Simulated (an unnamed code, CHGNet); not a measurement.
## MgCl2 (R-3m, No. 166): volume per atom by level of theory

No measured value is used here.

### Question
Put these levels in order of the volume per atom that they give for MgCl2 (R-3m, No. 166), smallest first: CHGNet 0.3.0 (CHGNet), HSE06 (unnamed code), LDA (unnamed code), r²SCAN-D4 (unnamed code).

### Answer
LDA (20.94 Å³/atom), r²SCAN-D4 (22.43 Å³/atom), CHGNet 0.3.0 (25.23 Å³/atom), HSE06 (25.74 Å³/atom)

CHGNet 0.3.0, LDA, r²SCAN-D4, HSE06: the relaxation could not lower the start's symmetry, so the cell can be a saddle point above a distorted one. K meshes differ between the levels. The unnamed code's density-functional and Hartree–Fock values are scalar-relativistic unless marked +SOC, with PAW data made under PBE.

Machine-learned potentials (CHGNet 0.3.0) are trained on DFT data, which may include these solids.
